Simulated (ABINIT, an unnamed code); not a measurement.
An ABINIT input for a self-consistent single point of Tc3Sn (Fm-3m, 4 atoms in the cell) (DFT, PBEsol, plane waves, norm-conserving pseudopotentials (PseudoDojo nc-sr-04 PBEsol standard)):

```
# Tc3Sn, PseudoDojo nc-sr-04 PBEsol standard
pp_dirpath "./"
pseudos "Tc.upf, Sn.upf"
acell 4.5359570652 4.5359570652 4.5359570652 Angstrom
rprim
        -0.0000000000    0.7071067812    0.7071067812
         0.7071067812   -0.0000000000    0.7071067812
         0.7071067812    0.7071067812   -0.0000000000
natom 4
ntypat 2
znucl 43 50
typat 1 1 1 2
xred
         0.2500000000    0.2500000000    0.2500000000
         0.7500000000    0.7500000000    0.7500000000
         0.5000000000    0.5000000000    0.5000000000
         0.0000000000    0.0000000000    0.0000000000
ecut 1143 eV
occopt 7
tsmear 0.00183747
nband 39
kptopt 1
ngkpt 9 9 9
nshiftk 1
shiftk 0 0 0
nstep 100
tolvrs 1.0e-10
prtwf 0
prtden 0
```

Problem. Give the unnamed-code input for the same structure, mesh, smearing and functional.

Solution. This is the input that was run; spellings and numerical settings could be chosen otherwise.

Unnamed-code input:
```yaml
# Tc3Sn
crystal:
  lattice:
    - [0.000000, 3.207406, 3.207406]
    - [3.207406, 0.000000, 3.207406]
    - [3.207406, 3.207406, 0.000000]
  atoms:
    - { symbol: Tc, position: [0.250000, 0.250000, 0.250000] }
    - { symbol: Tc, position: [0.750000, 0.750000, 0.750000] }
    - { symbol: Tc, position: [0.500000, 0.500000, 0.500000] }
    - { symbol: Sn, position: [0.000000, 0.000000, 0.000000] }
kpoints:
  mp_grid: { grid: [9, 9, 9] }
hamiltonian:
  xc: pbesol
  pseudopotentials: { paw: { folder: ./paw }, kind: paw }
scf:
  occupations: { method: gaussian, width: 0.0037 Ry }
output:
  forces: true
  eigenvalues: true
  stress: true
```

Basis, cutoffs, solver keys and any potentials are the target program's own. This input uses DFT, PBEsol, plane waves, PAW files. The width in Ry is rounded to four decimals. Both were run: pressure -15.93 GPa in ABINIT and -16.11 in the unnamed code. The unnamed code's pressure is the one without its finite-basis correction.

On the unnamed code: the starting cell comes from a database of computed structures (which also holds hypothetical and non-ambient phases and stackings), without a prior relaxation at this level. Its lattice was rescaled by a random factor within 2.5 % of one. Spin polarisation is off. With a pressure of about -16 GPa the cell is away from its equilibrium volume at this level.

On ABINIT: the starting cell comes from a database of computed structures (which also holds hypothetical and non-ambient phases and stackings), without a prior relaxation at this level. Its lattice was rescaled by a random factor within 2.5 % of one. Spin polarisation is off. With a pressure of about -16 GPa the cell is away from its equilibrium volume at this level.
